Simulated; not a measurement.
Re, response to strain

Consider Re in the hcp (Mg type) structure (space group P6_3/mmc, No. 194; a = 2.776 Å, c = 4.481 Å; relaxed with 0.1 eV smearing). Axes: x lies along a and z along c of the hexagonal cell.

Strains are applied to the cell and any free atomic positions relax.

The values are results of PBE (PAW, scalar-relativistic without spin-orbit coupling), not measurements.

Candidates:
(a) uniaxial strain ε_xx = −1.50 %
(b) uniaxial strain ε_xx = +1.50 %
(c) uniaxial strain ε_xx = −0.50 %
(d) uniaxial strain ε_xx = +3.00 %
(e) uniaxial strain ε_xx = −1.00 %

Notes on the quantities. energy relative to the base: free energy F.

**Question.** Order them by energy relative to the base, highest first.

**Answer.** (d) uniaxial strain ε_xx = +3.00 % (+23 meV/atom), (a) uniaxial strain ε_xx = −1.50 % (+6.6 meV/atom), (b) uniaxial strain ε_xx = +1.50 % (+6.0 meV/atom), (e) uniaxial strain ε_xx = −1.00 % (+2.9 meV/atom), (c) uniaxial strain ε_xx = −0.50 % (+0.7 meV/atom)

Stability against distortions was not tested. The final runs are not spin-polarised.
